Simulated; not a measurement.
A 97-atom cell of Nb on the Zr site + O interstitial in monoclinic ZrO2, charge +1, off equilibrium (a step of a relaxation). Method: PBE, PAW (plane waves to 420 eV). 2×2×2 shifted k-points, no spin polarisation. The relaxation began from the geometry relaxed at the charge before, with small random moves. Other starts of this defect can end lower.

```
97
Lattice="10.379 0.000 -0.006 0.000 10.484 0.000 -1.801 0.000 10.606" Properties=species:S:1:pos:R:3 pbc="T T T"
Nb     1.214     0.157     1.121
Zr     0.777     2.397     3.814
Zr     3.496     2.831     1.567
Zr     3.050     4.996     4.201
O     -0.591     1.206     4.867
O      0.094     1.861     1.678
O      1.476     3.873     5.204
O      1.917     3.979     2.548
O      2.383     1.313     2.789
O      2.798     1.277     0.205
O      4.263     3.521     3.463
O      4.727     4.317     0.782
Zr     0.336     0.235     6.515
Zr    -0.102     2.367     9.128
Zr     2.596     2.830     6.841
Zr     2.150     4.987     9.491
O     -1.272     0.824     9.907
O     -0.958     1.589     7.368
O      0.568     3.869    10.512
O      1.006     3.934     7.837
O      1.482     1.260     8.144
O      1.902     1.266     5.442
O      3.388     3.525     8.728
O      3.827     4.305     6.096
Zr     1.278     5.462     1.124
Zr     0.816     7.591     3.781
Zr     3.514     8.076     1.508
Zr     3.058    10.252     4.176
O     -0.424     6.132     4.504
O      0.034     6.924     1.862
O      1.460     9.128     5.137
O      1.925     9.216     2.453
O      2.397     6.530     2.785
O      2.835     6.568     0.126
O      4.275     8.781     3.403
O      4.761     9.542     0.780
Zr     0.347     5.435     6.436
Zr    -0.091     7.596     9.066
Zr     2.601     8.074     6.835
Zr     2.179    10.214     9.505
O     -1.325     6.131     9.818
O     -0.879     6.913     7.160
O      0.550     9.147    10.498
O      1.032     9.176     7.865
O      1.484     6.490     8.080
O      1.922     6.558     5.437
O      3.409     8.777     8.730
O      3.829     9.540     6.067
Zr     6.454     0.229     1.125
Zr     5.953     2.400     3.793
Zr     8.531     2.897     1.511
Zr     8.237     5.000     4.192
O      4.742     0.907     4.520
O      5.228     1.693     1.875
O      6.664     3.898     5.161
O      7.063     3.998     2.531
O      7.552     1.315     2.817
O      8.051     1.334     0.153
O      9.448     3.501     3.385
O      9.906     4.289     0.814
Zr     5.537     0.208     6.417
Zr     5.082     2.370     9.054
Zr     7.803     2.818     6.854
Zr     7.345     5.001     9.473
O      3.868     0.909     9.834
O      4.301     1.673     7.167
O      5.742     3.885    10.473
O      6.230     3.935     7.804
O      6.663     1.243     8.092
O      7.073     1.350     5.443
O      8.560     3.501     8.794
O      9.028     4.264     6.087
Zr     6.398     5.484     1.098
Zr     5.993     7.635     3.770
Zr     8.699     8.027     1.519
Zr     8.305    10.335     4.215
O      4.768     6.158     4.510
O      5.240     6.972     1.855
O      6.703     9.158     5.133
O      7.177     9.212     2.494
O      7.606     6.539     2.774
O      8.017     6.567     0.116
O      9.511     8.822     3.421
O     10.033     9.507     0.752
Zr     5.539     5.454     6.402
Zr     5.091     7.602     9.046
Zr     7.812     8.075     6.807
Zr     7.352    10.223     9.450
O      3.854     6.148     9.802
O      4.316     6.934     7.151
O      5.834     9.132    10.457
O      6.226     9.176     7.806
O      6.676     6.485     8.069
O      7.127     6.581     5.415
O      8.589     8.774     8.712
O      9.065     9.524     6.059
O     -0.133     0.667     2.622
```

Task: Which atoms (counted from 1) feel the largest forces, and how much energy is released by the end of this relaxation?

Result: 
```
atom     Fx     Fy     Fz  size (eV/Å)
----  -----  -----  -----  -----------
O97    0.69   0.61  -0.89         1.28
Zr75  -0.04   0.63   0.74         0.97
Nb1    0.37  -0.80  -0.35         0.95
Zr26  -0.70   0.55  -0.03         0.90
O6     0.17  -0.70   0.35         0.80
Zr25  -0.73  -0.24   0.06         0.77
```
Relaxation lowers the energy by 0.38 eV.
